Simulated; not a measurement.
## K2S, response to strain

Take K2S in the anti-fluorite structure (space group Fm-3m, No. 225; a = 7.336 Å) as the base. Axes: x, y, z lie along the cube axes.

Strains are applied to the cell and any free atomic positions relax.

The values are results of PBEsol (PAW, no spin-orbit coupling), not measurements.

Notes on the quantities. energy relative to the base: free energy F; pressure: mean of the normal stresses, compression positive.

| case | smallest direct gap | energy relative to the base | gap character | pressure | band gap |
|---|---|---|---|---|---|
| base | 2.58 eV | 0 meV/atom | – | 0.1 kbar | 2.35 eV |
| uniaxial strain ε_zz = −3.00 % | 2.66 eV | +3.4 meV/atom | indirect, X → Γ | 6.5 kbar | 2.40 eV |
| uniaxial strain ε_zz = −2.50 % | 2.65 eV | +2.4 meV/atom | indirect, X → Γ | 5.4 kbar | 2.39 eV |
| uniaxial strain ε_zz = −2.00 % | 2.63 eV | +1.5 meV/atom | indirect, X → Γ | 4.2 kbar | 2.38 eV |
| uniaxial strain ε_zz = −1.50 % | 2.62 eV | +0.9 meV/atom | indirect, X → Γ | 3.2 kbar | 2.37 eV |
| uniaxial strain ε_zz = −1.00 % | 2.60 eV | +0.4 meV/atom | indirect, X → Γ | 2.1 kbar | 2.36 eV |
| uniaxial strain ε_zz = +1.00 % | 2.54 eV | +0.4 meV/atom | indirect, M → Γ | -1.9 kbar | 2.31 eV |
| uniaxial strain ε_zz = +1.50 % | 2.52 eV | +0.8 meV/atom | indirect, M → Γ | -2.9 kbar | 2.30 eV |
| uniaxial strain ε_zz = +2.00 % | 2.50 eV | +1.4 meV/atom | indirect, M → Γ | -3.8 kbar | 2.28 eV |
| uniaxial strain ε_zz = +3.00 % | 2.46 eV | +3.2 meV/atom | indirect, M → Γ | -5.6 kbar | 2.25 eV |

Whether these cells are dynamically stable was not tested. k-point labels follow each cell's own Brillouin zone.
